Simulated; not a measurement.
## Response to strain in Ru

Take Ru in the hcp (Mg type) structure (space group P6_3/mmc, No. 194; a = 2.704 Å, c = 4.263 Å; relaxed with 0.1 eV smearing) as the base. Axes: x lies along a and z along c of the hexagonal cell.

Strains are applied to the cell and any free atomic positions relax.

Method: DFT with r2SCAN, PAW potentials and a 500 eV plane-wave cutoff, without spin-orbit coupling.

Candidates:
(a) uniaxial strain ε_xx = +2.50 %
(b) uniaxial strain ε_xx = +0.50 %
(c) uniaxial strain ε_xx = +2.00 %
(d) uniaxial strain ε_xx = +3.00 %
(e) uniaxial strain ε_xx = +1.50 %

Notes on the quantities. energy relative to the base: free energy F.

Q: Order them by energy relative to the base, highest first.

A: (d) uniaxial strain ε_xx = +3.00 % (+21 meV/atom), (a) uniaxial strain ε_xx = +2.50 % (+15 meV/atom), (c) uniaxial strain ε_xx = +2.00 % (+9.6 meV/atom), (e) uniaxial strain ε_xx = +1.50 % (+5.5 meV/atom), (b) uniaxial strain ε_xx = +0.50 % (+0.6 meV/atom)

No phonon test of stability was made. All final runs are without spin polarisation.
